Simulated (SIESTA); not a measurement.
**Worked example: self-consistent single point of a (001) slab of NaF (cut from a parent of space group no. 225; 8 atoms in the cell) in SIESTA**

Computed with SIESTA with GGA PBE, numerical atomic orbitals TZP, PseudoDojo PBE standard norm-conserving potentials (rewritten from UPF to PSML).

Input as run:

```
# files in the folder: F.psml Na.psml (PseudoDojo PBE standard)
SystemName  NaF
SystemLabel NaF

NumberOfAtoms                8
NumberOfSpecies              2
%block ChemicalSpeciesLabel
  1 9 F
  2 11 Na
%endblock ChemicalSpeciesLabel
LatticeConstant              3.283726 Ang
%block LatticeVectors
     1.000000000    0.000000000    0.000000000
    -1.000000000    1.000000000    0.000000000
     0.000000000    0.000000000    6.384760178
%endblock LatticeVectors
AtomicCoordinatesFormat      Fractional
%block AtomicCoordinatesAndAtomicSpecies
     0.000000000    0.500000000    0.444625000  1
     0.000000000    0.000000000    0.333877000  1
     0.000000000    0.500000000    0.666123000  1
     0.000000000    0.000000000    0.555371000  1
     0.000000000    0.000000000    0.444625000  2
     0.000000000    0.500000000    0.333877000  2
     0.000000000    0.000000000    0.666123000  2
     0.000000000    0.500000000    0.555371000  2
%endblock AtomicCoordinatesAndAtomicSpecies

XC.functional                GGA
XC.authors                   PBE
PAO.BasisSize                TZP
PAO.EnergyShift              0.005 Ry
MeshCutoff                   400 Ry
%block kgrid.MonkhorstPack
    5   0   0  0.0
    0   5   0  0.0
    0   0   1  0.0
%endblock kgrid.MonkhorstPack
OccupationFunction           FD
ElectronicTemperature        116.05 K

MaxSCFIterations             150
SCF.Mixer.Method             Broyden
SCF.Mixer.Weight             0.25
SCF.Mixer.History            6
SCF.DM.Tolerance             1.0E-05
Diag.ParallelOverK           true
WriteForces                  true
```

Output, abridged:

```
reinit: Reading from file input.fdf

reinit: System Name: NaF
reinit: System Label: NaF

coor:   Atomic-coordinates input format  =     Fractional

siesta: Atomic coordinates (Bohr) and species
siesta:     -3.10267   3.10267  17.61588  1        1
siesta:      0.00000   0.00000  13.22808  1        2
siesta:     -3.10267   3.10267  26.39154  1        3
siesta:      0.00000   0.00000  22.00359  1        4
siesta:      0.00000   0.00000  17.61588  2        5
siesta:     -3.10267   3.10267  13.22808  2        6
siesta:      0.00000   0.00000  26.39154  2        7
siesta:     -3.10267   3.10267  22.00359  2        8

siesta: System type = slab

initatomlists: Number of atoms, orbitals, and projectors:      8   108    84

siesta: ******************** Simulation parameters ****************************
redata: Spin configuration                          = none
redata: Time-Reversal Symmetry                      = T
redata: Number of Atomic Species                    =        2
redata: Mesh Cutoff                                 =   400.0000 Ry
redata: Net charge of the system                    =     0.0000 |e|
redata: Min. number of SCF Iter                     =        0
redata: Max. number of SCF Iter                     =      150
redata: SCF convergence failure will abort job
redata: SCF mix quantity                            = Hamiltonian
redata: Mix DM or H after convergence               =   F
redata: Recompute H after scf cycle                 =   F
redata: Mix DM in first SCF step                    =   T
redata: No kicks to SCF
redata: DM Mixing Weight for Kicks                  =     0.5000
redata: Require Harris convergence for SCF          =   F
redata: Harris energy tolerance for SCF             =     0.000100 eV
redata: Require DM convergence for SCF              =   T
redata: DM tolerance for SCF                        =     0.000010
redata: Require EDM convergence for SCF             =   F
   [... lines left out ...]
diag: Parallel distribution                         =     1 x     1
diag: Used triangular part                          = Lower
diag: Absolute tolerance                            =  0.100E-15
diag: Orthogonalization factor                      =  0.100E-05
diag: Memory factor                                 =  1.0000

superc: Internal auxiliary supercell:     9 x     7 x     1  =      63
superc: Number of atoms, orbitals, and projectors:    504   6804   5292

                        Single-point calculation

superc: Internal auxiliary supercell:     9 x     7 x     1  =      63
superc: Number of atoms, orbitals, and projectors:    504   6804   5292

outcell: Unit cell vectors (Ang):
        3.283726    0.000000    0.000000
       -3.283726    3.283726    0.000000
        0.000000    0.000000   20.965803

outcell: Cell vector modules (Ang)   :    3.283726    4.643890   20.965803
outcell: Cell angles (23,13,12) (deg):     90.0000     90.0000    135.0000
outcell: Cell volume (Ang**3)        :    226.0712
new_DM -- step:     1
Initializing Density Matrix...

Attempting to read DM from file... Failed...
DM filled with atomic data:

InitMesh: MESH = 40 x 54 x 300 = 648000
InitMesh: Mesh cutoff (required, used) =   400.000   460.336 Ry

stepf: Fermi-Dirac step function
        iscf     Eharris(eV)        E_KS(eV)     FreeEng(eV)     dDmax    Ef(eV) dHmax(eV)
   scf:    1    -7661.826822    -7665.452376    -7665.452376  1.222878 -7.820525  9.537440
   scf:    2    -7670.617170    -7668.438404    -7668.438404  0.254070 -7.647434  4.382974
   scf:    3    -7668.968669    -7668.957491    -7668.957491  0.206318 -7.585023  0.537245
   scf:    4    -7668.992962    -7668.999468    -7668.999468  0.111828 -7.594278  0.561436
   scf:    5    -7669.010839    -7669.006530    -7669.006530  0.016873 -7.585349  0.180684
   scf:    6    -7669.007055    -7669.006992    -7669.006992  0.009205 -7.571713  0.034602
   [... 4 lines left out ...]
   scf:   11    -7669.007083    -7669.007083    -7669.007083  0.000037 -7.556013  0.000209
   scf:   12    -7669.007083    -7669.007083    -7669.007083  0.000022 -7.555970  0.000114
   scf:   13    -7669.007083    -7669.007083    -7669.007083  0.000017 -7.555946  0.000077
   scf:   14    -7669.007083    -7669.007083    -7669.007083  0.000011 -7.555943  0.000057
   scf:   15    -7669.007083    -7669.007083    -7669.007083  0.000009 -7.555938  0.000043
SCF Convergence by DM+H criterion
max |DM_out - DM_in|         :     0.0000092410
max |H_out - H_in|      (eV) :     0.0000428332
SCF cycle converged after 15 iterations

Using DM_out to compute the final energy and forces

siesta: E_KS(eV) =            -7669.0071

siesta: E_KS - E_eggbox =     -7669.0071

siesta: Atomic forces (eV/Ang):
     1    0.000000   -0.000000   -0.011850
     2   -0.000000    0.000000   -0.115911
     3   -0.000000   -0.000000    0.115784
     4   -0.000000    0.000000    0.011988
     5    0.000000    0.000000   -0.006087
     6    0.000000    0.000000    0.072235
     7    0.000000    0.000000   -0.072372
     8    0.000000    0.000000    0.006071
   Tot    0.000000    0.000000   -0.000144
   Max    0.115911
   Res    0.039610    sqrt( Sum f_i^2 / 3N )
   Max    0.115911    constrained

Stress tensor Voigt[x,y,z,yz,xz,xy] (kbar):        6.78        6.88       -1.02        0.00        0.00        0.04
(Free)E + p*V (eV/cell)    -7669.6018
Target enthalpy (eV/cell)    -7669.0071

siesta: Program's energy decomposition (eV):
siesta: Ebs     =     -1536.895301
siesta: Eions   =     10333.727006
siesta: Ena     =      1108.721489
siesta: Ekin    =      4801.225663
siesta: Enl     =     -1895.325753
siesta: Eso     =         0.000000
siesta: Edftu   =         0.000000
siesta: DEna    =         6.242096
siesta: DUscf   =         2.389222
siesta: DUext   =         0.000000
siesta: Ex      =     -1284.876327
siesta: Ec      =       -73.656466
siesta: Exc     =     -1358.532793
siesta: Eharris =     -7669.007083
siesta: Etot    =     -7669.007083
siesta: FreeEng =     -7669.007083

siesta: Atomic forces (eV/Ang):
siesta:      1    0.000000   -0.000000   -0.011850
siesta:      2   -0.000000    0.000000   -0.115911
siesta:      3   -0.000000   -0.000000    0.115784
siesta:      4   -0.000000    0.000000    0.011988
siesta:      5    0.000000    0.000000   -0.006087
siesta:      6    0.000000    0.000000    0.072235
siesta:      7    0.000000    0.000000   -0.072372
siesta:      8    0.000000    0.000000    0.006071
siesta: ----------------------------------------
siesta:    Tot    0.000000    0.000000   -0.000144

siesta: Stress tensor (static) (eV/Ang**3):
siesta:     0.004232    0.000023    0.000000
siesta:     0.000023    0.004294    0.000000
siesta:     0.000000    0.000000   -0.000634

siesta: Cell volume =        226.071244 Ang**3

siesta: Pressure (static):
siesta:                Solid            Molecule  Units
siesta:          -0.00002865         -0.00003419  Ry/Bohr**3
siesta:          -0.00263045         -0.00313930  eV/Ang**3
siesta:          -4.21445304         -5.02971871  kBar

siesta: Electric dipole (a.u.)  =   -0.000000    0.000000    0.000001
siesta: Electric dipole (Debye) =   -0.000000    0.000000    0.000002
```

The run converged in 15 iterations.

The starting cell has typed, rounded lattice constants, without a prior relaxation at this level. The slab is cut from that crystal, and its faces are unrelaxed. Its lattice was rescaled by up to half a per cent. Spin polarisation is off, though cut faces can carry moments; a gap of a slab can lie between surface states. Values carry the incompleteness of an atom-centred basis.

Cost on one core of a shared machine: roughly 2 min.
